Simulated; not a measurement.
The slab is alpha-Al2O3(0001), fully hydroxylated, (sqrt3 x sqrt3)R30 cell, 3 oxygen layers, lowest OH layer fixed; cell 8.3 x 8.3 Å at 120°; about 4 Å thick over its heavy atoms, 18 atoms held. The numbers are results of PBE-D3(BJ) (plane waves to 420 eV, PAW), not measurements. Sampling: 1x1x1 k points. The slab states were run without spin polarisation. Slab thickness, cell and mesh are as stated and are not converged limits. No zero-point or entropy terms are included. Relaxed states are local minima reached from one prepared geometry each.

Two relaxed structures of one slab. The lists leave out the held atoms and some that move little, among them the H on O(8). The in-plane cell vectors are (7.170, 4.139) and (-7.170, 4.139) Å, and distances are taken to the nearest periodic image. First:

```
atom     x (Å)   y (Å)   z (Å)
------  ------  ------  ------
O(0)    -6.381   5.442   6.170
O(1)    -1.612   2.850   6.166
O(2)    -4.088  -1.274   6.154
O(3)    -3.877   4.183   6.145
O(4)    -6.239   0.056   6.085
O(5)    -1.545   0.027   6.077
O(6)    -1.565   5.425   6.206
O(7)    -3.815   1.463   6.678
O(8)    -6.437   2.813   6.186
Al(9)   -2.393   1.432   5.355
Al(10)  -4.771   5.520   5.318
Al(11)   0.010   5.539   5.288
Al(12)  -0.009   0.003   4.974
Al(13)  -2.365   4.152   4.975
Al(14)  -4.829  -0.084   4.881
O(15)   -0.914   1.370   4.013
O(16)   -3.152   2.654   4.076
O(17)   -5.543  -1.518   4.002
O(18)   -5.533   4.233   4.031
O(19)   -0.742   4.244   3.999
O(20)   -3.179   0.131   4.055
O(21)   -3.286   5.518   4.022
O(22)   -5.661   1.379   4.034
Al(27)  -2.407   1.350   2.770
H(48)   -6.354   5.182   7.100
H(49)   -0.635   2.807   6.150
H(50)   -3.111  -1.292   6.184
H(51)   -3.614   4.306   7.075
H(52)   -5.985   0.130   7.022
H(53)   -1.476  -0.034   7.048
H(54)   -1.494   4.947   7.047
H(55)   -4.332   2.279   6.454
Zr(a0)  -3.689   1.456   8.944
Cl(a1)  -6.049   0.980   8.971
Cl(a2)  -3.130   3.778   9.069
Cl(a3)  -1.928  -0.191   9.009
Cl(a4)  -3.738   1.356  11.302
```

Second:

```csv
atom,x (Å),y (Å),z (Å)
O(0),-6.381,5.422,6.200
O(1),-1.772,2.807,6.232
O(2),-4.080,-1.296,6.161
O(3),-3.838,4.177,6.212
O(4),-6.274,0.053,6.177
O(5),-1.564,0.063,6.140
O(6),-1.591,5.434,6.148
O(7),-3.986,1.439,6.226
O(8),-6.442,2.796,6.161
Al(9),-2.405,1.373,5.241
Al(10),-4.766,5.497,5.365
Al(11),0.000,5.511,5.295
Al(12),-0.011,-0.005,5.015
Al(13),-2.406,4.167,4.947
Al(14),-4.811,-0.071,4.960
O(15),-0.915,1.369,4.038
O(16),-3.125,2.671,4.013
O(17),-5.544,-1.507,4.031
O(18),-5.534,4.227,4.047
O(19),-0.750,4.228,4.029
O(20),-3.167,0.109,4.018
O(21),-3.296,5.516,4.020
O(22),-5.671,1.368,4.037
Al(27),-2.410,1.349,2.732
H(48),-6.342,5.237,7.150
H(49),-0.814,2.781,6.439
H(50),-3.106,-1.308,6.205
H(51),-2.617,6.454,9.095
H(52),-5.929,0.226,7.070
H(53),-1.520,-0.059,7.106
H(54),-1.600,5.274,7.101
H(55),-4.649,2.088,5.889
Zr(a0),-3.468,3.064,7.819
Cl(a1),-5.294,1.922,8.932
Cl(a2),-1.593,7.314,9.164
Cl(a3),-1.520,2.660,9.150
Cl(a4),-4.053,5.065,9.108
```

Which bonds form, break or change markedly between them, and what is the energy change?


```tsv
pair	first (Å)	second (Å)	change
O(1)-Zr(a0)	3.74	2.34	forms
O(3)-H(51)	0.97	3.87	breaks
O(3)-Zr(a0)	3.91	1.99	forms
O(7)-Al(14)	2.58	2.14	tightens
H(51)-Cl(a2)	2.12	1.34	forms
Zr(a0)-Cl(a2)	2.39	4.64	breaks
```
Energy change -0.16 eV.
